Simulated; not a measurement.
Consider a periodic stack without vacuum, rock-salt TiN (1 1 0) on zinc-blende GaAs (1 1 0) (film strained to the substrate, faces as cut): substrate slab As8Ga8, film N12Ti12, surface cells [[0, -1], [1, -1]] and [[1, 0], [1, 2]], film strained by -4.3 and -4.3 %, faces AsGa/AsGa and NTi/NTi as cut (like faces can put a slab off its formula). Its relaxed structure:

```xyz
40
Lattice="4.0627 0.0001 -0.0257 4.0629 5.7453 0.0768 0.1675 0.9611 26.1809" Properties=species:S:1:pos:R:3 pbc="T T T"
As     3.4564     1.4269     1.0991
As     5.4997     4.3650     3.0174
As     3.4822     1.4664     5.1323
As     5.5261     4.2946     7.1256
As     3.5083     1.3842     9.1867
As     5.5525     4.2314    11.1799
As     3.5349     1.3072    13.2949
As     5.5788     4.0442    15.2100
Ga     7.5322     5.7668     3.2078
Ga     5.4874     2.8358     1.0281
Ga     7.5580     5.7286     7.2078
Ga     5.5131     2.9024     5.0501
Ga     7.5846     5.6638    11.2877
Ga     5.5393     2.8208     9.1292
Ga     7.6110     5.4526    15.3047
Ga     5.5652     2.7151    13.1271
N      3.5619     2.7426    17.4740
N      3.5609     5.6788    17.3638
N      1.5397     1.2813    18.9109
N      5.6023     4.1646    18.9167
N      3.5811     5.5774    20.5374
N      3.5810     2.7005    20.4738
N      5.6217     4.1061    22.0149
N      1.5591     1.2434    21.9841
N      3.6003     2.6440    23.5777
N      3.6003     5.5085    23.6081
N      1.5781     1.1826    24.9872
N      5.6419     4.1019    25.1859
Ti     3.5706     1.3031    18.8570
Ti     3.5708     4.1627    18.9044
Ti     1.5287     2.7739    17.5174
Ti     5.5950     5.6108    17.5444
Ti     3.5907     4.1020    22.0593
Ti     3.5908     1.2258    22.0307
Ti     5.6121     5.5529    20.4769
Ti     1.5493     2.7017    20.4425
Ti     3.6080     1.1983    24.9562
Ti     3.6102     4.0447    24.9966
Ti     1.5691     2.6446    23.6104
Ti     5.6319     5.5245    23.6436
```

The relaxation began from a structure prepared with a machine-learned potential, and the result is one local minimum, with the in-plane cell held and forces under 0.04 eV/Å; the film can end far from its bulk form.

Level of theory: PBE (plane waves to 420 eV, PAW). Scalar-relativistic, without spin–orbit coupling; the runs are not spin-polarised; PBE gaps are too small against experiment. Its k-point mesh 8×5×1, Fermi–Dirac width 0.05 eV.

Problem. Read the area, period, spacings and contacts of the interfaces off the relaxed structure above, and say whether this run gives a Schottky barrier.

Solution. 
```
Property                                                                                                                                                                               Value
--------------------------------------------------------------------------------  ----------------------------------------------------------------------------------------------------------
interface area                                                                                                                                                                       23.3 Å²
period                                                                                                                                                                               26.16 Å
gaps between the outermost planes at the two interfaces                                                                                                                      2.03 and 2.03 Å
As–Ti contacts across the interfaces within 1.22 times the sum of covalent radii                                                                                              4, mean 2.71 Å
Ga–Ti contacts across the interfaces within 1.22 times the sum of covalent radii                                                                                              4, mean 3.02 Å
Ga–N contacts across the interfaces within 1.22 times the sum of covalent radii                                                                                               2, mean 2.05 Å
estimate of the barrier                                                           withheld, since the Fermi level falls at or inside a band of the host, which a slab this thin can't settle
```
